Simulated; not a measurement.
The reference is Mg$_{2}$FeH$_{6}$ (space group Fm-3m, No. 225; a = 6.344 Å).

Method: PBEsol/PAW, without spin-orbit coupling.

For the base:

| Item | Result |
|---|---|
| Gap character | direct at X |
| Band gap | 1.80 eV |
| Shortest interatomic distance | 155.0 pm |

Now apply this change: a hydrostatic pressure of 7.5 GPa.

**Question.** What does the calculation give for the gap character after the change?

**Answer.** The gap character stays direct at X.

**Question.** Estimate the effect on the band gap.

**Answer.** The band gap goes up by 0.06 eV, from 1.80 eV to 1.85 eV.

**Question.** What does the calculation give for the shortest interatomic distance after the change?

**Answer.** The shortest interatomic distance decreases by 1.1 pm to 153.9 pm.

Relaxations can't break the symmetry they start with, and stability was not tested. In one run the seeded moments were lost during the SCF. No spin polarisation for Mg2FeH6.
